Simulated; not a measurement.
AlP under load (space group R3m), r2SCAN with spin-orbit coupling, rigid bands run with an electronic-structure code. Condition of this run: uniaxial stress along [111] of 2 GPa (compression positive) (the target of the relaxation). Band gap 1.82 eV, N_c = 1.74e19 cm⁻³ and N_v = 1.92e19 cm⁻³ at 300 K, direction-averaged conductivity masses of 0.336 mₑ (electrons) and 0.530 mₑ (holes). Under this load holes are much lighter along [111] than across it. Take k_BT = 0.02585 eV.

Q: What built-in voltage has an abrupt junction with N_A = 1e16 and N_D = 1e17 cm⁻³, all dopants ionised?

A: V_bi = E_g/e − (k_BT/e) ln(N_c N_v/(N_A N_D)) = 1.82 − 0.02585 × 12.72 = 1.49 V, for the computed gap.

Q: Estimate the thermal injection velocity √(2k_BT/πm) of a ballistic channel from the averaged masses.

A: 9.28e6 cm/s for electrons and 7.39e6 cm/s for holes, a ratio of √(m_h/m_e) = 1.26, for dilute carriers. These are rough averages: a real channel's value depends on its direction, for holes strongly, and on which valleys or bands are filled.

Q: A film of it is 2 nm thick. Estimate the confinement energies in an infinite well.

A: ħ²π²/(2m t²) = 0.376 eV·nm²/(m/mₑ × t²) gives 280 meV for electrons and 177 meV for holes, so the gap would widen to about 2.28 eV. Finite barriers and nonparabolic bands lower this, and with several valleys or bands the heaviest mass along the normal sets the lowest level, not this average.

Rigid bands with the computed gap; masses take one relaxation time for all states.
